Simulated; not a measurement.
Results of PBEsol (plane waves, PAW) for antifluorite Be₂C.

Total energies, extrapolated to zero smearing (they compare only within this program, potentials and cutoff):

| system | energy (eV/atom) |
|---|---|
| antifluorite Be₂C, relaxed | -142.7239 |
| hcp Be | -90.3511 |
| graphite | -246.6938 |

### Question
Work out the enthalpy of formation per atom.

### Answer
ΔH_f ≈ ΔE = -142.7239 − [2 × (-90.3511) + 1 × (-246.6938)]/3 = -0.259 eV/atom (0 K, no vibrations). The reference value is -0.314 eV/atom (measured, 298 K, copied from a table, unchecked, no zero-point or thermal correction, sources range from -0.404 to -0.314; as tabulated in Wang et al. (2021), doi:10.1038/s41598-021-94550-5), a difference of +0.055 eV/atom.

The PAW data were made under PBE.
